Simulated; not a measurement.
YP: response to strain

Consider YP in the rock salt structure (space group Fm-3m, No. 225; a = 5.683 Å). Axes: x, y, z lie along the cube axes.

Strains are applied to the cell and any free atomic positions relax; under biaxial strain the out-of-plane vector relaxes too; under stress the whole cell relaxes.

All numbers come from r2SCAN (PAW, scalar-relativistic without spin-orbit coupling).

Notes on the quantities. energy relative to the base: free energy F.

```csv
change,energy relative to the base,shortest interatomic distance
base,0 meV/atom,2.842 Å
"biaxial strain +0.56 %, plane normal [001], relaxed out of plane",+1.0 meV/atom,2.837 Å
"biaxial strain −1.83 %, plane normal [110], relaxed out of plane",+9.5 meV/atom,2.790 Å
"biaxial strain +2.08 %, plane normal [110], relaxed out of plane",+11 meV/atom,2.855 Å
isotropic strain −3.80 %,+93 meV/atom,2.734 Å
uniaxial strain ε_yy = +1.08 %,+1.6 meV/atom,2.842 Å
tensor shear ε_yz = −1.55 %,+3.6 meV/atom,2.842 Å
"uniaxial stress, 2 GPa compression along z",+1.3 meV/atom,2.814 Å
"uniaxial stress, 3 GPa tension along z",+3.7 meV/atom,2.835 Å
"uniaxial stress, 0.5 GPa compression along x",+0.1 meV/atom,2.835 Å
```

A biaxial case was relaxed in a doubled cell and then solved in the primitive one. Without a gap, meshes like the base's 14×14×14 leave anisotropic stresses uncertain by several tenths of a GPa, and small strain energies with them. Stability under load was not tested beyond the relaxation. All final runs are without spin polarisation.
